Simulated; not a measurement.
Structures of equal composition on the (0001) surface of 4H silicon carbide (Si plane on top): 2x2 C adatom at H3; 2x2 C adatom at T1; 2x2 C adatom at T4. The slabs share one bottom face, and each structure is named by its start. These are constructed structures in small cells; real faces may alloy, dewet or reconstruct in larger ones, and not all known structures of the face are among them. Slabs of about 10 Å with all that they carry, Fermi-Dirac smearing of 0.025 eV. Bottom of the slabs: H caps. Relaxed from the named starts with such symmetry as they have, on meshes of like density; energies extrapolated to zero smearing; no spin-orbit coupling, no U. Spin-polarised runs, if any, are marked in brackets, and their order is one that fits the cell; the others ran without spin. Where a second, spin-polarised start was run, the lower counts.

Host crystal: 4H silicon carbide, with a band gap (PBE, scalar-relativistic without spin-orbit coupling).

These are PBE (plane waves to 420 eV, PAW) values and carry that method's errors.

### Question
Rank these by energy per 1x1 cell (lowest first), as PBE gives it.

### Answer
2x2 C adatom at H3 (0.000 eV), 2x2 C adatom at T4 (0.031 eV), 2x2 C adatom at T1 (0.976 eV [spin, 4.0 μB per 2x2 cell], no gap over 0.04 eV on the mesh)
